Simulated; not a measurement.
Base system: Sn (space group I4_1/amd, No. 141; a = 5.833 Å, c = 3.158 Å).

The values are results of Kohn–Sham DFT with the PBEsol functional, run with PAW and 420 eV plane waves, without spin-orbit coupling, earlier PAW set, not measurements.

One change was made to it. Results:

```
quantity             base    after
---------------  --------  -------
volume per atom  26.86 Å³  5.61 Å³
band gap             zero  4.04 eV
```

Problem. What was done to the base?
(A) Sn → Cd
(B) Sn → V
(C) Sn → C

Solution. C, Sn → C. For comparison, the band gap in the other runs: Sn → Cd gives zero; Sn → V gives zero.

Whether these cells are dynamically stable was not tested. As relaxed here, Cd and V are hypothetical phases, not in the database extracts checked. Seeded moments were not kept for Sn → V. The final runs are not spin-polarised. C left the parent's β-Sn structure on relaxing and became diamond (Fd-3m), so its volume and gap are those of diamond.
